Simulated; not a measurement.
Input and output of a self-consistent single point for BeBr2 (Ibam, 6 atoms in the cell) (unnamed code).

Level of theory: PBE0, default PAW files made with PBE (plane waves; the unnamed code).

```
CELL_PARAMETERS angstrom
     -2.90125     5.35407     2.81233
      2.90125    -5.35407     2.81233
      2.90125     5.35407    -2.81233
ATOMIC_POSITIONS crystal
  Be 0.25000 0.25000 0.00000
  Be 0.75000 0.75000 0.00000
  Br 0.11339 0.20952 0.32291
  Br 0.88661 0.79048 0.67709
  Br 0.38661 0.70952 0.09613
  Br 0.61339 0.29048 0.90387
```

Reference input (self-consistent single point, DFT, HSE06, plane waves, default PAW files made with PBE): basis.ecutwfc = 420 eV; kpoints.mp_grid.grid = 3 3 3; hamiltonian.xc = hse06; hamiltonian.pseudopotentials = {kind: paw} (the program's default PAW files); scf.occupations.method = fixed. This run's input differs from it in these lines:

Unnamed-code input:
```diff
@@ -19,3 +19,3 @@
 hamiltonian:
-  xc: hse06
+  xc: pbe0
   pseudopotentials:
```

The program printed (abridged):

```
   [... inner SCF lines left out ...]
SCF 1 stopped early in 3 iterations: F = -11324.420613 eV  dr2 = 2.51e-5
Functional: x = 0.75 pbe(κ = 0.804, μ = 0.2195149727645171) + 0.25 exact, c = pbe(β = 0.06672455060314922)
Exchange kernel: α = 0.2500, full range, Wigner–Seitz truncation, v(0) = 9731.3424 eV·Å³, q-mesh 3×3×3, nearest image of the exchange supercell L = 16.87 Å, …
SCF 2 stopped early in 6 iterations: F = -11332.181468 eV  dr2 = 8.64e-7
hybrid outer 1: dexx = +1.075e-2 eV, tail = 3.93e-5 eV
Exchange kernel: α = 0.2500, full range, Wigner–Seitz truncation, v(0) = 9731.3424 eV·Å³, q-mesh 3×3×3, nearest image of the exchange supercell L = 16.87 Å, …
SCF 3 converged in 4 iterations: F = -11332.182652 eV  dr2 = 1.30e-9
hybrid outer 2: dexx = +8.271e-7 eV, tail = 2.48e-8 eV, Δε = 6.43e-4 eV (about 1.38e-5 eV left of the loop's levels), ΔF = 9.13e-4 eV/Å (tail 3.92e-4)
the search or the solves at the SCF's close seem to have found levels that the self-consistency loop had missed (the run counts 1) …
hybrid SCF converged: 2 outer / 10 inner (+3 warm-up), last move |dexx| = 8.27e-7 eV, tail = 2.48e-8 eV
Stability not checked (fock_operator)
Free energy (F): -11332.182652 eV
Frozen-core exchange: fock
Internal energy: -11332.182652 eV  (E = F + TS)
E sigma→0 (E₀):  -11332.182652 eV
Fermi energy:    -0.805703 eV
--- Forces (eV/Å), atoms counted from 1 ---
   [... lines left out ...]
  atom   6  Br     0.35660452    -0.35683428    -0.00000000
--- Stress (GPa, compression-positive) ---
       -1.060814      -0.000000      -0.000000
       -0.000000      -1.012177      -0.000000
       -0.000000      -0.000000      -1.609979
  P = ⅓ Tr σ = -1.2277 GPa (-12.277 kbar)
  The stress holds the Pulay correction. Without it, at fixed plane waves, as pw.x and ABINIT print it: P = -1.2754 GPa
```

The run converged, with 13 iterations in all over 3 SCF loops. Against the reference run the pressure hardly changes (-1.24 to -1.23 GPa), the largest force moves little (0.508 to 0.504 eV/Å) and the gap on the mesh goes from 6.441 to 7.168 eV.

The starting cell comes from a database of computed structures (which also holds hypothetical and non-ambient phases and stackings), without a prior relaxation at this level. Its lattice was rescaled by a random factor within 2.5 % of one. The unnamed code's pressure includes its estimate of the finite-basis (Pulay) stress.

Cost on one core of a shared machine: roughly 70 s.
